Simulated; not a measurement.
**Element substitutions in ZrO2**

Base system: ZrO2 (space group P2_1/c, No. 14; a = 5.189 Å, b = 5.242 Å, c = 5.379 Å, α = 90.00°, β = 99.67°, γ = 90.00°).

Each row replaces one element on all its sites; cell and atoms are relaxed.

All numbers come from Kohn–Sham DFT with the PBE functional, run with PAW and 420 eV plane waves, spin-orbit coupling left out, earlier PAW set.

Before the change:

* **Band gap**: 3.66 eV

Q: The aim is a band gap between 2.27 eV and 2.48 eV. Which of these changes reaches it?
(A) Zr → Hf
(B) Zr → Ti
(C) O → F

A: B, Zr → Ti. It gives 2.38 eV; Zr → Hf gives 4.04 eV; O → F gives 0.87 eV. Changes not listed may reach it too

With Hf present, leaving out spin-orbit coupling can change the band edges. Stability against distortions was not tested. As relaxed here, ZrF2 is a hypothetical phase, not in the database extracts checked. All final runs are without spin polarisation. This is not the structure that TiO2 has at room temperature and ambient pressure.
